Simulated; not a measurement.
# Convergence series on SbAsPd₅ (Fd-3m, 28 atoms in the cell)

```yaml
crystal:
  lattice:
    - [0.00000, 6.27999, 6.27999]
    - [6.27999, 0.00000, 6.27999]
    - [6.27999, 6.27999, 0.00000]
  atoms:
    - { symbol: Pd, position: [0.72520, 0.27480, 0.27480] }
    - { symbol: Pd, position: [0.52480, 0.97520, 0.52480] }
    - { symbol: Pd, position: [0.27480, 0.72520, 0.72520] }
    - { symbol: Pd, position: [0.97520, 0.52480, 0.97520] }
    - { symbol: Pd, position: [0.27480, 0.72520, 0.27480] }
    - { symbol: Pd, position: [0.52480, 0.52480, 0.97520] }
    - { symbol: Pd, position: [0.72520, 0.27480, 0.72520] }
    - { symbol: Pd, position: [0.97520, 0.97520, 0.52480] }
    - { symbol: Pd, position: [0.52480, 0.97520, 0.97520] }
    - { symbol: Pd, position: [0.27480, 0.27480, 0.72520] }
    - { symbol: Pd, position: [0.97520, 0.52480, 0.52480] }
    - { symbol: Pd, position: [0.72520, 0.72520, 0.27480] }
    - { symbol: Pd, position: [0.34150, 0.34150, 0.34150] }
    - { symbol: Pd, position: [0.27450, 0.90850, 0.90850] }
    - { symbol: Pd, position: [0.34150, 0.34150, 0.97550] }
    - { symbol: Pd, position: [0.90850, 0.27450, 0.90850] }
    - { symbol: Pd, position: [0.97550, 0.34150, 0.34150] }
    - { symbol: Pd, position: [0.90850, 0.90850, 0.90850] }
    - { symbol: Pd, position: [0.34150, 0.97550, 0.34150] }
    - { symbol: Pd, position: [0.90850, 0.90850, 0.27450] }
    - { symbol: As, position: [0.62500, 0.62500, 0.62500] }
    - { symbol: As, position: [0.12500, 0.62500, 0.62500] }
    - { symbol: As, position: [0.62500, 0.62500, 0.12500] }
    - { symbol: As, position: [0.62500, 0.12500, 0.62500] }
    - { symbol: Sb, position: [0.12500, 0.12500, 0.12500] }
    - { symbol: Sb, position: [0.62500, 0.12500, 0.12500] }
    - { symbol: Sb, position: [0.12500, 0.12500, 0.62500] }
    - { symbol: Sb, position: [0.12500, 0.62500, 0.12500] }
```

Method of the run: PBEsol, default PAW files made with PBE (plane waves).

The starting cell comes from a database of published, mostly measured structures (it also holds non-ambient and calculated ones), without a prior relaxation at this level. Its lattice was rescaled by a random factor within 2.5 % of one. The cell is best read as a hypothetical, Pd-poor one: its large Pd₆ octahedra are empty, where the mineral isomertieite, Pd₁₁Sb₂As₂, has a Pd atom at the centre. The pressure and forces are those of this incomplete cell. Spin polarisation is off. In the base run, with a pressure of about -11 GPa the cell is away from its equilibrium volume at this level. The program's pressure includes its estimate of the finite-basis (Pulay) stress.

Held fixed: hamiltonian.xc = pbesol; hamiltonian.pseudopotentials = {kind: paw} (the program's default PAW files); scf.occupations.method = cold; scf.occupations.width = 0.05 eV.

ΔF is the free energy per atom less that of the last row (9 9 9).

```tsv
kpoints.mp_grid.grid	ΔF (meV/atom)	pressure (GPa)	largest force (eV/Å)	k-points	iterations
1 1 1	-90.5	-13.45	0.633	1	13
2 2 2	-3.0	-10.76	0.627	3	10
3 3 3	5.1	-11.05	0.615	4	11
4 4 4	0.61	-11.01	0.618	8	8
5 5 5	-0.34	-10.97	0.617	10	8
6 6 6	-0.11	-11.02	0.614	16	8
7 7 7	-0.02	-11.00	0.614	20	7
9 9 9	0.00	-11.00	0.613	35	7
```

Pressure within 0.1 GPa of the last row: from kpoints.mp_grid.grid = 3 3 3 on; the one before it is off by 0.24 GPa. The value it settles on is -11.00 GPa at this level of theory and with the other settings as held.

Left out of this page: 1 run of the series stopped by limits of time or memory.

Keys are those of the program.
